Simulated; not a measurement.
**Cu3N, element substitutions**

Take Cu$_{3}$N (space group Pm-3m, No. 221; a = 3.827 Å) as the base.

Each row replaces one element on all its sites; cell and atoms are relaxed.

Calculations: DFT with PBE, PAW potentials and a 420 eV plane-wave cutoff, no spin-orbit coupling.

```
variant  band gap     density  shortest interatomic distance
-------  --------  ----------  -----------------------------
base      0.22 eV  6.06 g/cm³                        1.913 Å
Cu → Ga      zero  4.42 g/cm³                        2.189 Å
N → I        zero  3.62 g/cm³                        2.632 Å
N → P     0.61 eV  4.36 g/cm³                        2.194 Å
Cu → Zn      zero  4.91 g/cm³                        2.071 Å
```

Stability against distortions was not tested. As relaxed here, Ga3N, Cu3I, Cu3P and Zn3N are hypothetical phases, not in the database extracts checked. All final runs are without spin polarisation. An odd electron count without spin: Zn3N. Zn3N has a high density of states at the Fermi level and may be magnetic at this level. A zero or small gap of Cu3N can be the functional's error rather than a property of the material.
